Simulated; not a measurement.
Step by step: energy of the free Ni(HO)2(0001) layer (cell A) over Ni(HO)2 (P-3m1)

Consider the energy of the free Ni(HO)2(0001) layer (cell A) over Ni(HO)2 (P-3m1). Reaction: Ni(HO)2 (P-3m1) → cell A. The sign is products less reactants. The value is per atom of the right-hand side.

A: a layer of Ni(HO)2 (P-3m1), 5 atoms, hexagonal cell of 3.15 Å (8.6 Å²), symmetry P-3m1 within 0.02 Å, 3.9 Å thick under 16 Å of vacuum, in-plane vectors held at the crystal's; planes from bottom to top: H | O | Ni | O | H; all atoms within 0.5 Å of the crystal's sites, in a cell too small to show a reconstruction; the host is a cell whose start was taken from, or built on, an entry of a structure database, and that this text hasn't matched to a measured one; spin state with PBE: net moment 2.0 μB a cell.

Setting: static, neutral cells (PAW) whose structures rest at the PBE+D3(BJ) level. The program runs with its default PAW set. Other levels take these structures. The lattices are those relaxed with PBE+D3(BJ), so at other levels the solids can be strained, which adds to the spread. A dispersion term (D3(BJ), or D4 for r2SCAN) was computed beside these levels and is taken off wherever the name lacks it. No Hubbard U is applied. No search over spin orders was made beyond those shown. Where moments are parallel, another order may lie lower.

Total energies of the cells in eV, at zero smearing width. They compare only within one column; the weights balance every element.

```tsv
cell	atoms	weight	PBE	RPBE
A: Ni(HO)2(0001) layer	5	+1	-7005.44839	-7014.31886
Ni(HO)2 (P-3m1)	5	−1	-7005.51521	-7014.21224
```

PBE: (-7005.44839) − (-7005.51521) = 0.067 eV; dividing by 5 atoms gives 13 meV/atom.

RPBE: (-7014.31886) − (-7014.21224) = -0.107 eV; dividing by 5 atoms gives -21 meV/atom.
